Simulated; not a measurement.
zincblende GaP (F-43m) under uniaxial stress along [111]

Cell and atoms are relaxed with PBEsol to each stress (compression positive); bands and masses by PBE with spin-orbit coupling, rigid bands (plane waves, PAW). Strains are changes of length against the unloaded cell.

```cif
data_GaP
_chemical_formula_sum 'Ga1 P1'
_space_group_name_H-M_alt 'P 1'
_space_group_IT_number 1
_cell_length_a 3.84557
_cell_length_b 3.84557
_cell_length_c 3.84557
_cell_angle_alpha 60.000
_cell_angle_beta 60.000
_cell_angle_gamma 60.000
loop_
_space_group_symop_operation_xyz
  'x, y, z'
loop_
_atom_site_label
_atom_site_type_symbol
_atom_site_fract_x
_atom_site_fract_y
_atom_site_fract_z
_atom_site_occupancy
Ga1 Ga 0.00000 0.00000 0.00000 1
P1 P 0.25000 0.25000 0.25000 1
```

| stress (GPa) | strain [111] (%) | strain [1−10] (%) | gap (eV) | mean mₑ* |
|---|---|---|---|---|
| -9.80 | 6.78 | -1.01 | 1.022 | 0.153 |
| -7.00 | 4.65 | -0.75 | 1.255 | 0.22 |
| -4.20 | 2.71 | -0.46 | 1.427 | 0.28 |
| -1.40 | 0.88 | -0.16 | 1.531 | 0.34 |
| 0 | 0 | 0 | 1.555 | 0.35 |
| 1.40 | -0.87 | 0.17 | 1.500 | 0.34 |
| 4.20 | -2.58 | 0.52 | 1.256 | 0.25 |

[111] is the direction of the load; [11−2] strains as [1−10]. Masses are conductivity masses at 300 K in electron masses, harmonic means over x, y and z.

Q: From the two loads next to zero, find the Young modulus and the ratio of transverse to axial strain.

A: Between -1.40 and 1.40 GPa the strain along [111] changes by -1.75 % and that along [1−10] by 0.33 %. The modulus is 2.80/0.0175 = 160 GPa and the ratio of the strains 0.19 (PBEsol, atoms relaxed).

Q: Is the response still linear at the largest tension?

A: The modulus predicts 6.13 % at -9.80 GPa; the table has 6.78 %, so the crystal is softer there.

Q: How fast does the gap move on either side of zero load?

A: Under tension, (1.427 − 1.555) eV over -4.20 GPa = 30 meV/GPa, or about -4.7 eV per unit strain, as a mean over this range (the gap moves more slowly between 0 and -1.40 GPa and faster beyond); under compression, (1.500 − 1.555) eV over 1.40 GPa = -39 meV/GPa, or about 6.3 eV per unit strain. The two slopes part by 69 meV/GPa; gaps are resolved to about 0.01 eV, which allows 10 meV/GPa, so they differ, even in sign: the gap has a turning point near zero load.

Masses are those of dilute carriers in rigid bands with one relaxation time, without polarons. Third decimals of gaps are kept for the arithmetic. Every relaxation keeps the zincblende phase (space group R3m under this load), so a transition, a distortion that breaks the symmetry or fracture can't show.
